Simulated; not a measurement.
**A computed series for GaCuSe2: response to strain**

Base system: GaCuSe₂ in the chalcopyrite structure (space group I-42d, No. 122; a = 5.570 Å, c = 11.075 Å). Axes: x, y, z lie along a, b, c of the conventional cell.

Strains are applied to the cell and any free atomic positions relax; under biaxial strain the out-of-plane vector relaxes too.

Computed with PBEsol (PAW, no spin-orbit coupling).

```json
[
 {"biaxial strain, plane normal [001], relaxed out of plane (%)": "-3", "out-of-plane strain (%)": "3.59"},
 {"biaxial strain, plane normal [001], relaxed out of plane (%)": "-2.25", "out-of-plane strain (%)": "2.70"},
 {"biaxial strain, plane normal [001], relaxed out of plane (%)": "-1.5", "out-of-plane strain (%)": "1.80"},
 {"biaxial strain, plane normal [001], relaxed out of plane (%)": "-0.75", "out-of-plane strain (%)": "?"},
 {"biaxial strain, plane normal [001], relaxed out of plane (%)": "0", "out-of-plane strain (%)": "0.00"}
]
```

Problem. Fit ε⊥ = −νε + γε² (strains in %) to the rows shown and predict the withheld row.

Solution. Least squares on the printed values gives ν = 1.21 (the biaxial Poisson response) and γ = -0.003 (largest residual 0.00 %); this predicts 0.90 %, and the run gives 0.90 %, in agreement.

Whether these cells are dynamically stable was not tested. All final runs are without spin polarisation.
